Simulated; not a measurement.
AlAs under load (space group F-43m), r2SCAN with spin-orbit coupling, rigid bands. Condition of this run: hydrostatic pressure 10 GPa (the target of the relaxation). Band gap 1.54 eV, N_c = 1.57e19 cm⁻³ and N_v = 2.44e19 cm⁻³ at 300 K, conductivity masses of 0.309 mₑ (electrons) and 0.568 mₑ (holes). Take k_BT = 0.02585 eV.

Problem. What built-in voltage has an abrupt junction with N_A = 1e16 and N_D = 1e17 cm⁻³, all dopants ionised?

Solution. V_bi = E_g/e − (k_BT/e) ln(N_c N_v/(N_A N_D)) = 1.54 − 0.02585 × 12.86 = 1.21 V, for the computed gap.

Problem. Find the intrinsic carrier density and the intrinsic Fermi level.

Solution. n_i = √(N_c N_v) exp(−E_g/2k_BT) = 1.96e19 × exp(−29.78) = 2.3e6 cm⁻³. The level lies (k_BT/2) ln(N_v/N_c) = 6 meV from mid-gap (positive towards the conduction band). Each 0.1 eV added to the gap lowers n_i by a factor of 6.9.

Problem. What thermal injection velocity √(2k_BT/πm) limits a ballistic channel?

Solution. 9.68e6 cm/s for electrons and 7.14e6 cm/s for holes, a ratio of √(m_h/m_e) = 1.36, for dilute carriers.

Rigid bands with the computed gap; masses take one relaxation time for all states.
